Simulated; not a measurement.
Cost and result by functional for the adsorption energy of F on the 1x1 (10-10) surface of wurtzite ZnO (cut with top plane O + Zn), one in a 2x1 cell, started at the site 'hollow O', in the program (plane waves, PAW). Single points on the PBE structure, on one kind of machine; costs are rough ratios of the slab run's core time (references not counted) to the cheapest single point. r2SCAN's cost holds its higher cutoff (500 against 420 eV). Differences are taken against r2SCAN for comparison alone: no measured value is at hand, so the table doesn't rank accuracy. The points keep PBE's geometry, so the relaxation of a polaron and the settling of charge on one site are left out.

Model: 33-atom slab, 9.4 Å thick at the start under the adsorbate (thin: gaps and levels are the slab's own), 3x4x1 mesh, Fermi-Dirac 0.01 eV, dipole correction, 16 atoms held, the rest relaxed; no symmetry held; spin-polarised, ending with about 0.5 μB a cell, a value that depends on the mesh; orders that need a larger cell were not tried, no spin-orbit, no U, no dispersion correction. The slab shows no gap on its mesh. At the end it is bonded to 2 Zn. In PBE it is, or lies within 0.03 eV of, the lowest of the starts that converged. These notes are the PBE run's. RPBE: The program's check for a lower electronic state was not made. r2SCAN: The program's check for a lower electronic state was not made. Adsorption energies are against ½ F2(g). A negative adsorption energy means that the adsorbate is more stable on the surface than in its reference.

```json
[
 {"functional": "RPBE", "relative cost": "1", "adsorption energy (eV)": "-1.48", "less r2SCAN (eV)": "0.17"},
 {"functional": "r2SCAN", "relative cost": "3", "adsorption energy (eV)": "-1.64", "less r2SCAN (eV)": "0.00"},
 {"functional": "PBE (the relaxed run's value)", "relative cost": "–", "adsorption energy (eV)": "-1.54", "less r2SCAN (eV)": "0.11"}
]
```

The values span 0.17 eV, while the single points' costs differ by a factor of roughly 3. Differences are of unrounded values.

The program is a code for electronic structure.
